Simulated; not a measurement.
**Na3OBr (Pm-3m, No. 221, 5 atoms in the cell; start mp-985586)**

Computed with dielectric-dependent PBEsol hybrid (plane waves, PAW).

Numerical settings: plane-wave cutoff 460 eV, 6×6×6 k mesh, Fermi–Dirac smearing 0.01 eV, exact-exchange fraction 0.307 as found, scalar-relativistic PAW data made under PBE.

Cell (relaxed with PBEsol):

```yaml
crystal:
  lattice:
    - [4.54255, 0.00000, 0.00000]
    - [0.00000, 4.54255, 0.00000]
    - [0.00000, 0.00000, 4.54255]
  atoms:
    - { symbol: Na, position: [0.00000, 0.50000, 0.50000] }
    - { symbol: Na, position: [0.50000, 0.00000, 0.50000] }
    - { symbol: Na, position: [0.50000, 0.50000, 0.00000] }
    - { symbol: Br, position: [0.00000, 0.00000, 0.00000] }
    - { symbol: O, position: [0.50000, 0.50000, 0.50000] }
```

```yaml
band_gap: 4.50 eV (on the SCF k mesh) (direct)
```

Note: cell and atoms aren't relaxed at this level (pressure -1.0 GPa).

Spin–orbit coupling is not included.

Computed values are for the static lattice.

Computing time: about 2.5 core-minutes (a rough figure).

A start named mp-… is a Materials Project structure, which need not be a measured phase.
